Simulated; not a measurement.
Defect migration in diamond: interstitial Mg, charge state +2. Method: PBE, PAW (plane waves to 420 eV).

Cell of 64 host sites held at the relaxed PBE lattice; a 2×2×2 k-point mesh shifted by half a step; Fermi-Dirac width 0.01 eV, spin-restricted; finite-size errors left in. Energies are static. The host's phase is taken as given; its stability against other phases was not computed. The charge state is imposed; whether it is stable for some Fermi level was not computed. Sites that were not tried may lie lower.

The only route run: a direct jump of one Mg atom; the atom moves 1.55 Å along (-0.25, 0.25, -0.25) of the unit cell; the moving atom starts with neighbours 4 C at 1.73, 6 C at 1.91 Å and ends with 4 C at 1.73, 6 C at 1.91 Å. Its barrier is 2.02 eV. The program found a first-order saddle point. The defect has 4 equivalent sites to jump to, 1.54 Å away. Attempt frequency: take 10 THz as a typical guess.

**Question.** Estimate the defect's diffusion coefficient at 1000 K, how far it wanders in 10 years, and how much an error of 0.1 eV in the barrier would matter.

**Answer.** kT = 0.0862 eV, so each jump happens at Γ = ν exp(−E/kT) = 1.0e13 × exp(−23.44) ≈ 6.6e+02 s⁻¹. For uncorrelated jumps in a cubic host D = z λ² Γ / 6 = 4 × (1.54e-8 cm)² × 6.6e+02 / 6 ≈ 1.0e-13 cm²/s. The root-mean-square distance, √(6Dt), is of the order of 100 µm. An error of 0.1 eV changes D by a factor exp(0.1/kT) ≈ 3.2, and the distance by its square root. This is the isolated defect's own diffusivity; trapping, its concentration and zero-point motion are left out.
